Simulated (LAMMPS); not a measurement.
Atomistic model of a symmetric tilt boundary about [001] in Al (fcc), boundary plane (310) of one grain on (3-10) of the other.

Level of theory: classical force field (static), pair style eam/alloy, file NiAlH_jea.eam.alloy (LAMMPS).

The boundary energy (lowest found) comes out as 0.220 J/m² and the excess volume is 0.42 Å. The Σ comes out as 5, the rotation about the axis is 36.87 ° and the disorientation (full cubic symmetry) is 36.87 °. The largest excess energy of an atom is 0.054 eV and the lattice constant at 0 K is 4.050 Å. The cost is roughly 15 core-seconds.

Potential: file NiAlH_jea.eam.alloy of the LAMMPS distribution; its header cites Moody and Baskes, Modell Sim Mater Sci Eng, 3, 289-307 (1995).

Caution: the potential EAM-type NiAlH_jea.eam.alloy is made for Ni, Ni3Al and hydrogen in them.
